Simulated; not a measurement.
# Defect calculation: Al vacancy + Au on the Al site in fcc Al

The numbers are results of PBE, PAW (plane waves to 420 eV), not measurements. Details: 108-site cell; 4×4×4 shifted k-points; start: the Al site; Al 2.86 Å away; no spin–orbit coupling; finite-size errors of tenths of an eV; the relaxation kept the symmetry of the starting site; relaxed from one start, so a lower configuration may exist.

Neighbours after relaxation, in Å: of the emptied site: Al 2.78, Al 2.78, Al 2.78, Al 2.78, Au 2.79, Al 2.79, Al 2.79, Al 2.79 (the shell may go on); of the Au atom: Al 2.77, Al 2.77, Al 2.77, Al 2.77, Al 2.86, Al 2.86, Al 2.89, Al 2.89 (the shell may go on).

Formation energies E_f are those of the neutral cell. Chemical conditions: host crystal and elements as references (Δμ(Al) = 0.00 eV, Δμ(Au) = 0.00 eV; Au taken from its element, since no compound that bounds it was computed at this level; only phases computed here count, gases as isolated molecules at 0 K). Reference phases: Al: fcc Al, Au: fcc Au.

The name describes the start; the neighbours show where the atoms ended.

```tsv
charge	moment (μB)	point group	largest move off a lattice site (Å)	E_f, host crystal and elements as references (eV)
0	not spin-polarised	C2v	0.08	-0.22
```

Point groups are those of the whole cell at tolerances of 0.03 and 0.1 Å ("near" where only the looser one holds); none is given for unsettled states.

All states together cost about 28 core-minutes (a rough figure).
